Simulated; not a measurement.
Base system: BN in the zinc blende structure (space group F-43m, No. 216).

```xyz
2
Lattice="0.0000 1.8026 1.8026 1.8026 0.0000 1.8026 1.8026 1.8026 0.0000" Properties=species:S:1:pos:R:3 pbc="T T T"
N      2.7038     2.7038     2.7038
B      0.0000     0.0000     0.0000
```

Cartesian axes are those of the cell as printed.

The values are results of PBEsol, no spin-orbit coupling, earlier PAW set, not measurements.

Free-standing slabs (2 atom(s) a layer) normal to [110] with 15 Å of vacuum; in-plane cell held at bulk.

One change was made to it. Results:

```
quantity                          base            after
-----------------------------  -------  ---------------
gap character                        –  indirect, X → U
shortest interatomic distance  1.561 Å          1.275 Å
band gap                       4.29 eV          2.96 eV
smallest direct gap            8.80 eV          3.26 eV
```

Q: What was done to the base?
A. 7 layers
B. 3 layers
C. 1 layer
D. 6 layers

A: C, 1 layer. For comparison, the band gap in the other runs: 6 layers gives 2.36 eV; 7 layers gives 2.22 eV; 3 layers gives 0.39 eV.

Gaps are read on the SCF mesh and a high-symmetry path. No phonon test of stability was made. Labels are those of the standard path for the cell's own space group.
